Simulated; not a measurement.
The parent structure is CsPbBr$_{3}$ in the cubic perovskite structure (space group Pm-3m, No. 221; a = 5.8721 Å).

Perturbation: the cell is scaled by 0.9514 in all directions; the atoms relax in the strained cell.

Levels (PAW): PBEsol (420 eV, scalar-relativistic without spin-orbit coupling); r2SCAN (500 eV, no spin-orbit coupling); HSE06 (420 eV, no spin-orbit coupling).

At the geometry relaxed with PBEsol, these levels gave the following band gaps, in shuffled order: (a) 0.68 eV, (b) 1.09 eV, (c) 1.25 eV.

Question: Match each gap to its level.

Answer: (a) PBEsol; (b) r2SCAN; (c) HSE06.

Single points use the geometry relaxed with PBEsol. HSE06 was sampled on its mesh, a few special points and the semilocal edge points, so its gap is an upper bound. Spin-orbit coupling, missing from the scalar runs, can matter with Pb. No phonon test of stability was made. Many cubic perovskites are stable only at high temperature; tilts and polar distortions were not tested. This is not the structure that CsPbBr3 has at room temperature and ambient pressure.
